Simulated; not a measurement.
A run: PtS2 with a change (uniaxial strain ε_yy = +0.32 %); DFT with PBEsol-D3(BJ), PAW potentials and a 420 eV plane-wave cutoff, no spin-orbit coupling, earlier PAW set.

Input:

Input:
```yaml
crystal:
  lattice:
    - [3.5595559523, 0, 0]
    - [-1.7797779762, 3.0925304117, 0]
    - [0, 0, 4.3822126007]
  atoms:
    - { symbol: Pt, position: [0, 0, 0] }
    - { symbol: S, position: [0.6666666667, 0.3333333333, 0.2713804196] }
    - { symbol: S, position: [0.3333333333, 0.6666666667, 0.7286195804] }
basis: { ecutwfc: 420, ecutrho_ratio: 4, xc_grid: 2, fft_grid_basis: typed }
kpoints: { mp_grid: { grid: [19, 19, 13] } }
hamiltonian:
  xc: pbesol
  dispersion: d3bj
  pseudopotentials: { paw: { folder: ./paw }, kind: paw }
scf: { occupations: { method: fermi_dirac, width: 0.1 }, convergence: { dr2_threshold: 0.0000000003 } }
relax: { f_tol: 0.005, max_steps: 50 }
output: { forces: true, stress: true }
checkpoint: { write: state.ck, write_every: 1000 }
```

Output (explanatory and most iteration lines left out):

```
Relaxation: its limit of steps is 50 (relax.max_steps)
Pseudopotential: Pt, paw, valence charge 18
Pseudopotential: S, paw, valence charge 6
Crystal: 3 atoms, lattice volume = 48.240 Å³
Basis set: ecut = 420 eV, 921 PW (Γ), exchange–correlation on 48×48×60 points (8 copies of the dense FFT grid, shifted against one another)
Bands: 19, of which v1, the nominal top of the filled ones, is band 15 counted from 1 (14 counted from 0)
Symmetry: 4 space group operations
Space group: C2/m (ITA 12), of the structure as read, at distance tolerance 3.6e-5 Å
k-points: 1240 of 4693
Functional: x = pbesol(κ = 0.804, μ = 0.12345679012345678), c = pbesol(β = 0.046)
SCF iter   1: F=—  HF=-14158.174176 eV  |F-HF|=—  |Δ(HF+E_count)|=         —  Δρ=7.89e-2  dr2=2.53e0  ethr=3.10e-3  ⟨swp⟩=6.1  Hψ=128682  notcnv=0
SCF iter   2: F=—  HF=-14157.667014 eV  |F-HF|=—  |Δ(HF+E_count)|=   5.07e-1  Δρ=2.77e-2  dr2=1.22e-1  ethr=3.10e-3  ⟨swp⟩=2.8  Hψ=52152  notcnv=0
SCF 1 converged in 10 iterations: F = -14157.648916 eV  dr2 = 4.62e-11
relax step   1: F+E_penalty+E_count = -14157.64891643 eV  Δ(F+E_penalty+E_count) = +0.000e0 eV  max|allowed force component| = 3.689e-2 eV/Å  Δτ_max = 0.0000 Å  (10 SCF iters, accepted)
Crystal: 3 atoms, lattice volume = 48.240 Å³
SCF iter   1: F=—  HF=-14157.649032 eV  |F-HF|=—  |Δ(HF+E_count)|=         —  Δρ=3.24e-4  dr2=5.33e-5  ethr=1.60e-7  ⟨swp⟩=2.6  Hψ=90436  notcnv=0
SCF iter   2: F=—  HF=-14157.649030 eV  |F-HF|=—  |Δ(HF+E_count)|=   1.44e-6  Δρ=1.49e-4  dr2=6.99e-6  ethr=1.60e-7  ⟨swp⟩=2.1  Hψ=33194  notcnv=0
SCF 2 converged in 7 iterations: F = -14157.649032 eV  dr2 = 2.71e-11
relax step   2: F+E_penalty+E_count = -14157.64903228 eV  Δ(F+E_penalty+E_count) = -1.159e-4 eV  max|allowed force component| = 4.798e-3 eV/Å  Δτ_max = 0.0030 Å  (7 SCF iters, accepted)
SCF converged after 7 iterations
Free energy (F): -14157.649032 eV
Internal energy: -14157.637788 eV  (E = F + TS)
E sigma→0 (E₀):  -14157.643410 eV
Entropy (-TS):   -0.011244 eV (-3.748 meV/atom)
Fermi energy:    13.611313 eV
  E_disp       = -1.240147  (pairwise vdW)
--- Forces (eV/Å), atoms counted from 1 ---
  atom   1  Pt     0.00000000     0.00000000     0.00000000
  atom   2  S     -0.00000000     0.00479794     0.00376276
  atom   3  S      0.00000000    -0.00479794    -0.00376276
--- Stress (GPa, compression-positive) ---
       -0.203761       0.000000      -0.000000
        0.000000      -0.841262       0.145918
       -0.000000       0.145918      -0.131422
  P = ⅓ Tr σ = -0.3921 GPa (-3.921 kbar)
--- Relaxed structure (2 steps of the walk, 2 accepted, 0 SCFs on fresh bases) ---
  atoms:
    - { symbol: Pt, position: [1.690809515803017e-36, -1.5732659925205438e-47, 0.0] }
    - { symbol: S, position: [0.66683474743644, 0.3336694948728799, 0.2707266027971365] }
    - { symbol: S, position: [0.33316525256355994, 0.6663305051271199, 0.7292733972028633] }
```

Whether these cells are dynamically stable was not tested. All final runs are without spin polarisation. The cell was made from PtS2 in the CdI2 type structure (space group P-3m1, No. 164; layered) by this change: uniaxial strain ε_yy = +0.32 %, with the other cell strains held at zero. The unstrained cell was relaxed at this level of theory, which puts the layers much too close together: the c axis of 4.38 Å is far shorter than the measured one, and the crystal comes out metallic, while real PtS2 is a semiconductor.
